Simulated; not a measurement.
The complex Al vacancy + Ti on the Al site in fcc Al (the Al site; Al 2.86 Å away) and its isolated parts, neutral cells.

These are PBE, PAW (plane waves to 420 eV) values and carry that method's errors. Cell and caveats: 108-site cell; 4×4×4 shifted k-points; no Hubbard U; not converged in cell size; the relaxation kept the symmetry of the starting site.

```
defect                          charge  E_f, elements as references (eV)
------------------------------  ------  --------------------------------
Al vacancy                           0                              0.58
Ti on the Al site                    0                             -1.12
Al vacancy + Ti on the Al site       0                             -0.31
```

Binding energy, the parts less the complex: 0.58 + -1.12 − (-0.31) = -0.23 eV, not bound.
